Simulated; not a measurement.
# Cs: response to strain

Take Cs in the bcc (W type) structure (space group Im-3m, No. 229; a = 6.161 Å; relaxed with 0.1 eV smearing) as the base.

Strains are applied to the cell and any free atomic positions relax.

Method: PBE, PAW, 420 eV (scalar-relativistic without spin-orbit coupling).

Notes on the quantities. energy relative to the base: free energy F.

```csv
variant,pressure,volume per atom,energy relative to the base
base,0.0 GPa,116.94 Å³,0 meV/atom
isotropic strain −3.00 %,0.2 GPa,106.73 Å³,…
isotropic strain −2.00 %,0.1 GPa,110.07 Å³,…
isotropic strain −1.50 %,0.1 GPa,111.76 Å³,+1.4 meV/atom
isotropic strain −1.00 %,0.1 GPa,113.47 Å³,…
isotropic strain −0.50 %,0.0 GPa,115.20 Å³,+0.1 meV/atom
isotropic strain +1.00 %,-0.1 GPa,120.49 Å³,+0.7 meV/atom
isotropic strain +1.50 %,-0.1 GPa,122.28 Å³,+1.4 meV/atom
isotropic strain +2.00 %,-0.1 GPa,124.10 Å³,+2.5 meV/atom
isotropic strain +3.00 %,-0.1 GPa,127.79 Å³,…
```

Problem. What belongs in the blanks?

Solution. 
- isotropic strain −3.00 %, energy relative to the base: +6.0 meV/atom
- isotropic strain −2.00 %, energy relative to the base: +2.6 meV/atom
- isotropic strain −1.00 %, energy relative to the base: +0.6 meV/atom
- isotropic strain +3.00 %, energy relative to the base: +5.4 meV/atom

Whether these cells are dynamically stable was not tested. The final runs are not spin-polarised.
